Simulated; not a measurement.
For PbF4 (I4/mmm, No. 139), LDA (PAW) gives:

| Item | Value |
|---|---|
| equilibrium lattice constant a | 4.248 Å |
| lattice parameter c | 7.605 Å |

Task: What does r²SCAN-D4 (plane waves, PAW) give for the same quantities?

Result: 
- lattice constant a: 4.286 Å (rises by 0.9 %)
- lattice parameter c: 7.853 Å (goes up by 3.3 %)

Changes are worked out from the printed values.

Unless a cell is named, each level is at its own relaxed cell (LDA 13.72, r²SCAN-D4 14.43 Å³/atom).

Levels without +SOC leave out spin–orbit coupling, which shifts energies and cells of such heavy elements.

The program's density-functional and Hartree–Fock values are scalar-relativistic unless marked +SOC, with PAW data made under PBE.
